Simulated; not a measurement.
Functionals compared on a constructed model of the (0001) surface of wurtzite ZnO (in the relaxation 2 O–Zn bonds formed), Zn-terminated, 2x2 O adatom placed at T1 at the start (the relaxation moved atoms by up to 2.0 Å, so the end structure is no longer an on-top adatom; bottom of the slab: 2 H on 4 bottom sites), in the program (plane waves, PAW). The structure was relaxed with PBE; the other rows are single points on it. Cutoff 420 eV (500 eV for r2SCAN).

Set-up: 43 atoms, 14.2 Å thick at the start with caps and adatoms; mesh 4x4x1; 0.025 eV smearing; dipole correction on; 8 atoms held, the rest relaxed; held to the start's symmetry, so lower structures may exist; no spin, no spin-orbit, no U. In PBE it is, or lies within 0.01 eV a 1x1 cell of, the lowest of the 3 structures of its composition computed so far; subsurface sites and larger cells were not tried. These notes are the PBE run's.

```json
[
 {"functional": "PBE", "gap of the slab on its k-mesh (eV)": "0.42", "highest filled level below the top vacuum level (eV)": "5.81", "rough cost of the single point": "–"},
 {"functional": "r2SCAN", "gap of the slab on its k-mesh (eV)": "0.69", "highest filled level below the top vacuum level (eV)": "6.02", "rough cost of the single point": "around 6 core-minutes (rough)"}
]
```

The program is a quantum-chemistry and plane-wave code.
